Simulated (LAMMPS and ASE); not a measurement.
Interatomic potentials scored against PBE on 6 thermal frames of a melt or glass made from NiSi2 (fluorite), 96 atoms, from CHGNet MD at 1140 K and 0 GPa (started from the melt; by its diffusion the run was liquid).

Reference: DFT, PBE, plane waves, the unnamed code's default PAW set, run with the unnamed code at one k-point, whose own sampling error enters the misses (most for metals); rms force 0.90 eV/Å, static pressure 2.1 GPa, which carries the basis error of a finite cutoff. Potentials ran in LAMMPS and ASE. The frames were drawn by MD with CHGNet 0.3.0, so they lie where that potential goes, which can favour it. The MPtrj networks were trained on PBE and PBE+U, and their training set holds relaxations of crystals, many of these compositions among them. Potentials trained on another functional, or fitted to measurement, also carry the gap between that and the reference.

- SevenNet-0: SevenNet-0, trained on MPtrj
- SevenNet-l3i5: SevenNet-l3i5, trained on MPtrj
- CHGNet r2SCAN: CHGNet transfer-learned on r2SCAN data
- CHGNet 0.3.0: CHGNet 0.3.0, trained on MPtrj (PBE and PBE+U)

| potential | force RMSE (eV/Å) | RMSE over rms force | force correlation | relative energy RMSE (meV/atom) | static pressure miss (GPa) |
|---|---|---|---|---|---|
| SevenNet-l3i5 | 0.25 | 0.28 | 0.97 | 7.3 | -1.8 |
| SevenNet-0 | 0.27 | 0.30 | 0.96 | 5.1 | -0.5 |
| CHGNet 0.3.0 | 0.30 | 0.33 | 0.95 | 6.3 | -3.2 |
| CHGNet r2SCAN | 0.58 | 0.64 | 0.83 | 12 | -7.2 |
